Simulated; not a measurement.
A bare Co wire along [11-20], 7 atoms a period, off equilibrium:

```xyz
7
Lattice="15.5000 0.0000 0.0000 0.0000 15.5000 0.0000 0.0000 0.0000 2.4900" Properties=species:S:1:pos:R:3 pbc="T T T"
Co     5.5936     7.7500     1.2450
Co     7.0312     5.7350     1.2450
Co     7.0312     9.7650     1.2450
Co     7.7500     7.7500     0.0000
Co     9.1876     5.7350     0.0000
Co     9.1876     9.7650     0.0000
Co     9.9064     7.7500     1.2450
```
Starting moments (μB, in the order of the record's atoms Co Co Co Co Co Co Co): 2.1 2.1 2.1 2.1 2.1 2.1 2.1.

Computed with PBE (plane waves to 420 eV, PAW). Mesh 1×1×26. Collinear spin, started with parallel moments. Periodic along z alone, with about 11 Å of vacuum beside it. An idealised model, cut from the bulk lattice. No Hubbard term is applied. Fermi–Dirac width 0.05 eV.

Task: What forces act on the atoms (eV/Å, in the order given)?

Result: 
```json
[
 {"atom": "Co1", "Fx": "1.015", "Fy": "0.000", "Fz": "0.000"},
 {"atom": "Co2", "Fx": "0.155", "Fy": "0.664", "Fz": "0.000"},
 {"atom": "Co3", "Fx": "0.155", "Fy": "-0.664", "Fz": "0.000"},
 {"atom": "Co4", "Fx": "0.048", "Fy": "0.000", "Fz": "0.000"},
 {"atom": "Co5", "Fx": "-0.451", "Fy": "0.764", "Fz": "0.000"},
 {"atom": "Co6", "Fx": "-0.451", "Fy": "-0.764", "Fz": "0.000"},
 {"atom": "Co7", "Fx": "-0.471", "Fy": "0.000", "Fz": "0.000"}
]
```
